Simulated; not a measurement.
By PBEsol, the system below comes out a metal.

Here is the system:

```
CELL_PARAMETERS angstrom
      2.91659     0.00000     0.00000
     -1.45830     2.52584     0.00000
      0.00000     0.00000     2.83944
ATOMIC_POSITIONS crystal
  W  0.00000 0.00000 0.00000
  C  0.66667 0.33333 0.50000
```

Space group of this cell: P-6m2. The cell is taken as given; by PBEsol its mean pressure is -6.5 GPa.

G/A is the ballistic (Sharvin) conductance per area of the perfect crystal, without scattering. The current runs along the normal of the first two printed vectors, the (001) plane. All runs by the program, plane waves and PAW, without spin-orbit coupling; the base is PBEsol.

```
run                                                      mean pressure (GPa)  G/A, both spins (10¹⁵ S/m²)
-------------------------------------------------------  -------------------  ---------------------------
base                                                                    -6.5                         0.25
all lengths scaled by 0.98                                              19.9                          [?]
lengths across the current scaled by 0.98, ions clamped                  9.5                          [?]
lengths across the current scaled by 1.02, ions clamped                -19.5                          [?]
```

Q: Complete the blanks.

A: 
- all lengths scaled by 0.98, G/A, both spins (10¹⁵ S/m²): 0.26
- lengths across the current scaled by 0.98, ions clamped, G/A, both spins (10¹⁵ S/m²): 0.28
- lengths across the current scaled by 1.02, ions clamped, G/A, both spins (10¹⁵ S/m²): 0.23
